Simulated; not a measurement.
Start of a relaxation of (Zn,Be)Se alloy cell BeZn7Se8 (zinc blende start), prepared with a machine-learned potential:

```
CELL_PARAMETERS angstrom
      0.00000     5.66943     5.66943
      5.66943     0.00000     5.66943
      5.66943     5.66943     0.00000
ATOMIC_POSITIONS crystal
  Zn 0.99802 0.00198 0.00198
  Zn 0.99802 0.00198 0.49802
  Zn 0.99802 0.49802 0.00198
  Zn 0.00000 0.50000 0.50000
  Be 0.50000 0.00000 0.00000
  Zn 0.50198 0.00198 0.49802
  Zn 0.50198 0.49802 0.00198
  Zn 0.50198 0.49802 0.49802
  Se 0.15241 0.11586 0.11586
  Se 0.12529 0.12414 0.62528
  Se 0.12529 0.62528 0.12414
  Se 0.12528 0.62529 0.62529
  Se 0.61586 0.11586 0.11586
  Se 0.61586 0.11586 0.65241
  Se 0.61586 0.65241 0.11586
  Se 0.62414 0.62529 0.62529
```

These are PBE (plane waves to 420 eV, PAW) values and carry that method's errors. Spin–orbit coupling is left out. Its k-point mesh 4×4×4, Fermi–Dirac width 0.01 eV.

Held fixed: nothing of the cell; free forces relaxed under 0.03 eV/Å.

Question: What does it relax into, and how much energy is released?

Answer: The energy falls by 0.039 eV, and the end has space group F-43m, which the start had and the run cannot lower.

```
CELL_PARAMETERS angstrom
      0.00000     5.66801     5.66801
      5.66801     0.00000     5.66801
      5.66801     5.66801     0.00000
ATOMIC_POSITIONS crystal
  Zn 0.99931 0.00069 0.00069
  Zn 0.99931 0.00069 0.49931
  Zn 0.99931 0.49931 0.00069
  Zn 0.00000 0.50000 0.50000
  Be 0.50000 0.00000 0.00000
  Zn 0.50069 0.00069 0.49931
  Zn 0.50069 0.49931 0.00069
  Zn 0.50069 0.49931 0.49931
  Se 0.14580 0.11807 0.11807
  Se 0.12481 0.12558 0.62481
  Se 0.12481 0.62481 0.12558
  Se 0.12481 0.62481 0.62481
  Se 0.61807 0.11807 0.11807
  Se 0.61807 0.11807 0.64580
  Se 0.61807 0.64580 0.11807
  Se 0.62558 0.62481 0.62481
```
